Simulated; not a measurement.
Data:

```yaml
crystal:
  lattice:
    - [3.10205, 0.00000, 0.00000]
    - [1.55102, 2.68645, 0.00000]
    - [0.00000, 0.00000, 5.03886]
  atoms:
    - { symbol: Si, position: [0.66667, 0.66667, 0.00107] }
    - { symbol: Si, position: [0.33333, 0.33333, 0.50107] }
    - { symbol: C, position: [0.66667, 0.66667, 0.62413] }
    - { symbol: C, position: [0.33333, 0.33333, 0.12413] }
```

A single point on wurtzite SiC held stretched in the basal plane (linear strain 0.0085 in both directions); only the cell height and the atoms were relaxed, with PBEsol. Negative pressure means tension.

Computed with PBEsol/PAW, spin-orbit coupling included. k-mesh 12×12×7 (Γ-centred); smearing 0.05 eV (Fermi–Dirac).

Question: What gap character does the calculation give?

Answer: Indirect, Γ → K.

Question: What pressure does the calculation give?

Answer: -3.29 GPa.

The other levels were not relaxed again; they use the same geometry. Semilocal Kohn–Sham gaps tend to fall short of experiment. No symmetry-breaking start was tried, so stability is untested.
